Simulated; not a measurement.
**Computed paths: interstitial Zn in wurtzite AlN, charge state +2**

System: interstitial Zn in wurtzite AlN (charge state +2). Computed with PBE, PAW (plane waves to 420 eV).

72-site cell at the relaxed PBE lattice, the Γ point alone, smearing 0.01 eV, spin-restricted, no finite-size correction. Static, classical nuclei. The charge state is imposed; whether it is stable for some Fermi level was not computed. Sites that were not tried may lie lower.

Barriers: single points on a 2×2×2 k-point mesh shifted by half a step along c at the bands' geometries (for the route in the table this moves the barrier by about 0.07 eV; for the further bands below by more).

| Route | Start site over the lowest site run (eV) | Hop (Å) | Forward barrier (eV) | Backward barrier (eV) | Neighbours at the start | Neighbours at the saddle | Saddle order | Forward, on the band's own sampling (eV) |
|---|---|---|---|---|---|---|---|---|
| a direct jump of one Zn atom along c | 0.00 | 2.50 | 1.73 | 1.73 | 3 Al at 2.32, 3 Al at 2.47; 3 N at 1.98, 3 N at 2.44 Å | 3 Al at 2.15; 3 N at 1.90 Å | not checked, on a symmetry element | 1.79 |

Paths come from climbing-image nudged elastic band runs.  A band can be held on a symmetry element, so unchecked saddle points there may be too high. A further band (a direct jump of one Zn atom, 3.13 Å) gave 0.23 eV forward on its own sampling (0.44 eV on the denser mesh, so the Γ point alone is too coarse for it), but the program raised a doubt about an end point of the band, so it is not taken as a result. A further band (a concerted move, in which Al travels most, 1.87 Å) gave 1.00 eV forward on its own sampling (1.10 eV on the denser mesh), but the program raised a doubt about an end point of the band, so it is not taken as a result.

The whole set of runs took roughly 0.9 core-hours.
